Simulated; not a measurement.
Consider the following.

End structure of the (11-21) surface of MgB2 in its 1x1 cell (cut with top plane Mg, bottom plane 2 B), outermost plane spacing 0.70 Å in the ideal cut:

```yaml
crystal:
  lattice:
    - [4.67561, 0.00000, 0.00000]
    - [1.63934, 4.37880, 0.00000]
    - [0.00000, 0.00000, 27.00000]
  atoms:
    - { symbol: B, position: [0.16560, 0.45646, 0.31142] }
    - { symbol: B, position: [0.45646, 0.16560, 0.31142] }
    - { symbol: Mg, position: [0.59868, 0.59868, 0.32357] }
    - { symbol: B, position: [0.70810, 0.03923, 0.35565] }
    - { symbol: B, position: [0.03923, 0.70810, 0.35565] }
    - { symbol: Mg, position: [0.15698, 0.15698, 0.38321] }
    - { symbol: B, position: [0.28742, 0.61647, 0.40888] }
    - { symbol: B, position: [0.61647, 0.28742, 0.40888] }
    - { symbol: Mg, position: [0.73896, 0.73896, 0.43474] }
    - { symbol: B, position: [0.86228, 0.19602, 0.46077] }
    - { symbol: B, position: [0.19602, 0.86228, 0.46077] }
    - { symbol: Mg, position: [0.31848, 0.31848, 0.48685] }
    - { symbol: B, position: [0.44273, 0.77492, 0.51327] }
    - { symbol: B, position: [0.77492, 0.44273, 0.51327] }
    - { symbol: Mg, position: [0.89904, 0.89904, 0.53840] }
    - { symbol: B, position: [0.02407, 0.34969, 0.56551] }
    - { symbol: B, position: [0.34969, 0.02407, 0.56551] }
    - { symbol: Mg, position: [0.47766, 0.47766, 0.59011] }
    - { symbol: B, position: [0.60479, 0.92907, 0.61708] }
    - { symbol: B, position: [0.92907, 0.60479, 0.61708] }
    - { symbol: Mg, position: [0.04670, 0.04670, 0.64710] }
    - { symbol: B, position: [0.18623, 0.48485, 0.66600] }
    - { symbol: B, position: [0.48485, 0.18623, 0.66600] }
    - { symbol: Mg, position: [0.64904, 0.64904, 0.69446] }
```

Set-up: 24 atoms, B16Mg8, 10.6 Å thick at the start; mesh 9x9x1; 0.1 eV smearing; dipole correction on; all atoms relaxed; held to the start's symmetry, so lower structures may exist; no spin, no spin-orbit, no U.

Problem. Estimate the surface energy (mean of two unlike faces) that PBE returns for this input.

Solution. 2.27 J/m²

Problem. What is the computed work function of the top face (PBE)?

Solution. 3.42 eV
